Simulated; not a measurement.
Consider a (001) superlattice of 6 double layers of MgS and 6 of ZnSe (both in the zinc blende type), in-plane lattice that of Ge strained by -1 %; the cell holds Mg6S6Zn6Se6; its two interfaces are unlike, and offsets are their mean (MgS held in this type, which need not be the stable form). Offsets are the edge of ZnSe less that of MgS.

Levels used, each named beside its values: PBE (plane waves to 420 eV, PAW); r2SCAN (plane waves to 500 eV, PAW); HSE06 (plane waves to 420 eV, PAW); HSE06 with spin-orbit coupling (plane waves to 420 eV, PAW). Geometries and values that name no level are of the first. Values not marked SOC have no spin–orbit coupling; PBE gaps are too small against experiment. Its k-point mesh 6×6×1, Fermi–Dirac width 0.01 eV. HSE06 ran on meshes of its own (4×4×1, 5×5×4); its edges and gaps are taken over the mesh and over extra points off it, mostly where PBE has its edges.

Problem. Predict its period, gap and band alignment.

Solution. The period is 34.33 Å, the in-plane lattice vector is 4.037 Å and the strain of bulk ZnSe held on this lattice, in plane and along the normal comes out as -0.42 %, then +0.45 %. The PBE gap of the superlattice over the mesh and listed points off it is 1.54 eV, the HSE06 gap of the superlattice over the mesh and listed points off it is 2.61 eV and the r2SCAN gap of the superlattice over the mesh and listed points off it comes out as 2.09 eV. The HSE06+SOC gap of the superlattice over the mesh and listed points off it is 2.47 eV. The valence offset, ZnSe less MgS (PBE) comes out as +1.31 eV and the valence offset, ZnSe less MgS (HSE06 edges on the PBE line-up) comes out as +1.40 eV.
